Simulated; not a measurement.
Starting geometry of a relaxation of a model of amorphous silicon (Si$_{72}$), as a machine-learned potential (CHGNet) and a short ab initio anneal left it, thermal displacements included (the thermostat lags, so the frame can be far hotter than the set 300 K). It is a model cell: composition and starting density were chosen by hand, and all elements were melted together.

```yaml
crystal:
  lattice:
    - [11.39904, 0.00000, 0.00000]
    - [0.00000, 11.39904, 0.00000]
    - [0.00000, 0.00000, 11.39904]
  atoms:
    - { symbol: Si, position: [0.00168, 0.84017, 0.22138] }
    - { symbol: Si, position: [0.97703, 0.16729, 0.10923] }
    - { symbol: Si, position: [0.48618, 0.15871, 0.57911] }
    - { symbol: Si, position: [0.79181, 0.28783, 0.45837] }
    - { symbol: Si, position: [0.41284, 0.87700, 0.68622] }
    - { symbol: Si, position: [0.88451, 0.34800, 0.29822] }
    - { symbol: Si, position: [0.16701, 0.70304, 0.99638] }
    - { symbol: Si, position: [0.76137, 0.79482, 0.69723] }
    - { symbol: Si, position: [0.46282, 0.10374, 0.09006] }
    - { symbol: Si, position: [0.68874, 0.44811, 0.55783] }
    - { symbol: Si, position: [0.14723, 0.25720, 0.59310] }
    - { symbol: Si, position: [0.01222, 0.97713, 0.51254] }
    - { symbol: Si, position: [0.24750, 0.76549, 0.64656] }
    - { symbol: Si, position: [0.25541, 0.43555, 0.59806] }
    - { symbol: Si, position: [0.41323, 0.06029, 0.75428] }
    - { symbol: Si, position: [0.79812, 0.98785, 0.76324] }
    - { symbol: Si, position: [0.40664, 0.34563, 0.86358] }
    - { symbol: Si, position: [0.99143, 0.56746, 0.76456] }
    - { symbol: Si, position: [0.03486, 0.41775, 0.48736] }
    - { symbol: Si, position: [0.83267, 0.53363, 0.25177] }
    - { symbol: Si, position: [0.12241, 0.48853, 0.11392] }
    - { symbol: Si, position: [0.43950, 0.33592, 0.66143] }
    - { symbol: Si, position: [0.87840, 0.91807, 0.37004] }
    - { symbol: Si, position: [0.81432, 0.62620, 0.05633] }
    - { symbol: Si, position: [0.22548, 0.94096, 0.01720] }
    - { symbol: Si, position: [0.67440, 0.80960, 0.04138] }
    - { symbol: Si, position: [0.95535, 0.76118, 0.70433] }
    - { symbol: Si, position: [0.70540, 0.00768, 0.31119] }
    - { symbol: Si, position: [0.16813, 0.02412, 0.39941] }
    - { symbol: Si, position: [0.19603, 0.25688, 0.91801] }
    - { symbol: Si, position: [0.23116, 0.69231, 0.33685] }
    - { symbol: Si, position: [0.31239, 0.16932, 0.44770] }
    - { symbol: Si, position: [0.01718, 0.63076, 0.24851] }
    - { symbol: Si, position: [0.94404, 0.95434, 0.05563] }
    - { symbol: Si, position: [0.42461, 0.40084, 0.35606] }
    - { symbol: Si, position: [0.47026, 0.53842, 0.17879] }
    - { symbol: Si, position: [0.66511, 0.72616, 0.84801] }
    - { symbol: Si, position: [0.76390, 0.44476, 0.75384] }
    - { symbol: Si, position: [0.12502, 0.16238, 0.25191] }
    - { symbol: Si, position: [0.76192, 0.60612, 0.43729] }
    - { symbol: Si, position: [0.63760, 0.16156, 0.42010] }
    - { symbol: Si, position: [0.02174, 0.81000, 0.90425] }
    - { symbol: Si, position: [0.92337, 0.28778, 0.63557] }
    - { symbol: Si, position: [0.52055, 0.92416, 0.30944] }
    - { symbol: Si, position: [0.49696, 0.18692, 0.90459] }
    - { symbol: Si, position: [0.98576, 0.28968, 0.94983] }
    - { symbol: Si, position: [0.20682, 0.88427, 0.27075] }
    - { symbol: Si, position: [0.97733, 0.50012, 0.97230] }
    - { symbol: Si, position: [0.27297, 0.60933, 0.16410] }
    - { symbol: Si, position: [0.23360, 0.46732, 0.38230] }
    - { symbol: Si, position: [0.48203, 0.76684, 0.16134] }
    - { symbol: Si, position: [0.20448, 0.11230, 0.76871] }
    - { symbol: Si, position: [0.52881, 0.83828, 0.50652] }
    - { symbol: Si, position: [0.21417, 0.58330, 0.73233] }
    - { symbol: Si, position: [0.94566, 0.09341, 0.66940] }
    - { symbol: Si, position: [0.70262, 0.53718, 0.91729] }
    - { symbol: Si, position: [0.69119, 0.09516, 0.89095] }
    - { symbol: Si, position: [0.16288, 0.91225, 0.80080] }
    - { symbol: Si, position: [0.34567, 0.62629, 0.90253] }
    - { symbol: Si, position: [0.38640, 0.69068, 0.49788] }
    - { symbol: Si, position: [0.48330, 0.49985, 0.52385] }
    - { symbol: Si, position: [0.50652, 0.49869, 0.96358] }
    - { symbol: Si, position: [0.07048, 0.76366, 0.53539] }
    - { symbol: Si, position: [0.82280, 0.26740, 0.82406] }
    - { symbol: Si, position: [0.24729, 0.14524, 0.09086] }
    - { symbol: Si, position: [0.73693, 0.79863, 0.48991] }
    - { symbol: Si, position: [0.46541, 0.19184, 0.29135] }
    - { symbol: Si, position: [0.74388, 0.01075, 0.06887] }
    - { symbol: Si, position: [0.98276, 0.61058, 0.45690] }
    - { symbol: Si, position: [0.42162, 0.90799, 0.03063] }
    - { symbol: Si, position: [0.09715, 0.36568, 0.27403] }
    - { symbol: Si, position: [0.46967, 0.77943, 0.85843] }
```

These are PBE, scalar-relativistic without spin-orbit coupling (plane waves to 420 eV, PAW) values and carry that method's errors. Sampling: one k-point at (1/4, 1/4, 1/4); Fermi-Dirac width 0.05 eV; no spin polarisation. The cell may change its shape at fixed volume.

Bonds are counted up to Si-Si 2.72 Å.

Task: What does the relaxation do?

Result: The energy falls by 153 meV/atom in 22 steps, and the largest force component goes from 3.28 to 0.018 eV/Å. The calculation finished and met its thresholds. Stress components of up to 0.4 GPa stay. Mean coordination at one set of cut-offs (metal atoms count anions alone where O, N, F or Cl are present): Si 3.92 to 4.06. A later run seeded with moments lost them.

Task: How do the atoms move (Å, apart from the cell's own change and a common shift)?

Result: 
```json
[
 {"atom": "Si42", "dx": "-0.31", "dy": "1.14", "dz": "-0.05"},
 {"atom": "Si11", "dx": "0.81", "dy": "-0.05", "dz": "-0.58"},
 {"atom": "Si58", "dx": "0.46", "dy": "-0.16", "dz": "0.67"},
 {"atom": "Si25", "dx": "0.18", "dy": "-0.36", "dz": "0.63"},
 {"atom": "Si51", "dx": "0.71", "dy": "-0.14", "dz": "0.17"},
 {"atom": "Si32", "dx": "0.29", "dy": "-0.51", "dz": "-0.40"},
 {"atom": "Si55", "dx": "0.65", "dy": "-0.19", "dz": "-0.05"},
 {"atom": "Si27", "dx": "-0.01", "dy": "-0.09", "dz": "0.67"},
 {"atom": "Si52", "dx": "-0.13", "dy": "0.33", "dz": "-0.50"},
 {"atom": "Si19", "dx": "0.17", "dy": "-0.24", "dz": "0.53"},
 {"atom": "Si16", "dx": "0.54", "dy": "0.12", "dz": "0.16"},
 {"atom": "Si35", "dx": "0.17", "dy": "0.26", "dz": "-0.46"},
 {"atom": "Si49", "dx": "0.05", "dy": "0.19", "dz": "-0.52"},
 {"atom": "Si47", "dx": "-0.46", "dy": "-0.30", "dz": "-0.05"},
 {"atom": "Si7", "dx": "-0.34", "dy": "0.35", "dz": "-0.16"},
 {"atom": "Si34", "dx": "-0.19", "dy": "0.25", "dz": "0.39"},
 {"atom": "Si63", "dx": "-0.13", "dy": "0.12", "dz": "0.45"},
 {"atom": "Si21", "dx": "-0.13", "dy": "0.33", "dz": "0.33"},
 {"atom": "Si31", "dx": "0.45", "dy": "-0.07", "dz": "-0.15"},
 {"atom": "Si23", "dx": "-0.42", "dy": "-0.07", "dz": "0.22"},
 {"atom": "Si1", "dx": "-0.42", "dy": "-0.12", "dz": "0.21"},
 {"atom": "Si45", "dx": "0.07", "dy": "-0.44", "dz": "-0.18"},
 {"atom": "Si56", "dx": "-0.35", "dy": "0.19", "dz": "-0.26"},
 {"atom": "Si22", "dx": "-0.39", "dy": "0.05", "dz": "-0.26"},
 {"atom": "Si43", "dx": "-0.08", "dy": "-0.40", "dz": "-0.20"},
 {"atom": "Si33", "dx": "-0.40", "dy": "-0.05", "dz": "0.17"},
 {"atom": "Si38", "dx": "0.37", "dy": "0.24", "dz": "0.01"},
 {"atom": "Si26", "dx": "0.38", "dy": "-0.20", "dz": "0.09"},
 {"atom": "Si65", "dx": "-0.01", "dy": "-0.29", "dz": "-0.32"},
 {"atom": "Si70", "dx": "0.25", "dy": "-0.20", "dz": "0.28"},
 {"atom": "Si57", "dx": "0.29", "dy": "0.30", "dz": "0.03"},
 {"atom": "Si2", "dx": "-0.22", "dy": "0.18", "dz": "0.28"},
 {"atom": "Si24", "dx": "-0.22", "dy": "-0.32", "dz": "0.00"},
 {"atom": "Si37", "dx": "-0.24", "dy": "0.29", "dz": "0.09"},
 {"atom": "Si72", "dx": "-0.25", "dy": "0.29", "dz": "0.01"},
 {"atom": "Si67", "dx": "0.02", "dy": "0.31", "dz": "-0.21"},
 {"atom": "Si14", "dx": "-0.21", "dy": "0.30", "dz": "-0.10"},
 {"atom": "Si13", "dx": "0.06", "dy": "-0.29", "dz": "-0.21"},
 {"atom": "Si20", "dx": "-0.35", "dy": "-0.11", "dz": "-0.01"},
 {"atom": "Si60", "dx": "0.18", "dy": "-0.29", "dz": "-0.13"},
 {"atom": "Si36", "dx": "-0.01", "dy": "0.22", "dz": "-0.29"},
 {"atom": "Si15", "dx": "-0.28", "dy": "0.00", "dz": "-0.21"},
 {"atom": "Si8", "dx": "0.13", "dy": "0.29", "dz": "0.13"},
 {"atom": "Si61", "dx": "0.20", "dy": "-0.24", "dz": "-0.14"},
 {"atom": "Si39", "dx": "0.12", "dy": "0.21", "dz": "-0.24"},
 {"atom": "Si18", "dx": "0.02", "dy": "-0.12", "dz": "0.31"},
 {"atom": "Si28", "dx": "-0.26", "dy": "-0.01", "dz": "-0.20"},
 {"atom": "Si29", "dx": "-0.06", "dy": "0.07", "dz": "-0.32"},
 {"atom": "Si62", "dx": "-0.26", "dy": "-0.10", "dz": "-0.16"},
 {"atom": "Si40", "dx": "0.28", "dy": "-0.05", "dz": "0.16"},
 {"atom": "Si71", "dx": "0.01", "dy": "0.04", "dz": "0.31"},
 {"atom": "Si54", "dx": "-0.12", "dy": "0.02", "dz": "0.28"},
 {"atom": "Si50", "dx": "0.16", "dy": "0.24", "dz": "-0.03"},
 {"atom": "Si44", "dx": "-0.27", "dy": "-0.10", "dz": "0.04"},
 {"atom": "Si66", "dx": "-0.12", "dy": "-0.12", "dz": "0.23"},
 {"atom": "Si68", "dx": "-0.20", "dy": "-0.14", "dz": "0.11"},
 {"atom": "Si17", "dx": "-0.10", "dy": "-0.22", "dz": "-0.09"},
 {"atom": "Si64", "dx": "0.22", "dy": "0.12", "dz": "-0.05"},
 {"atom": "Si69", "dx": "0.09", "dy": "-0.10", "dz": "0.21"},
 {"atom": "Si12", "dx": "-0.01", "dy": "-0.19", "dz": "-0.17"},
 {"atom": "Si41", "dx": "-0.17", "dy": "0.10", "dz": "-0.15"},
 {"atom": "Si6", "dx": "0.03", "dy": "-0.15", "dz": "-0.19"},
 {"atom": "Si48", "dx": "-0.04", "dy": "0.04", "dz": "0.24"},
 {"atom": "Si3", "dx": "-0.15", "dy": "-0.08", "dz": "-0.16"},
 {"atom": "Si5", "dx": "-0.10", "dy": "-0.07", "dz": "-0.19"},
 {"atom": "Si10", "dx": "0.18", "dy": "0.06", "dz": "0.05"},
 {"atom": "Si46", "dx": "0.11", "dy": "0.12", "dz": "0.12"},
 {"atom": "Si30", "dx": "0.03", "dy": "-0.09", "dz": "-0.17"},
 {"atom": "Si53", "dx": "-0.04", "dy": "-0.14", "dz": "-0.08"},
 {"atom": "Si9", "dx": "-0.13", "dy": "-0.06", "dz": "0.00"},
 {"atom": "Si4", "dx": "-0.11", "dy": "-0.01", "dz": "0.05"},
 {"atom": "Si59", "dx": "-0.03", "dy": "0.10", "dz": "0.00"}
]
```
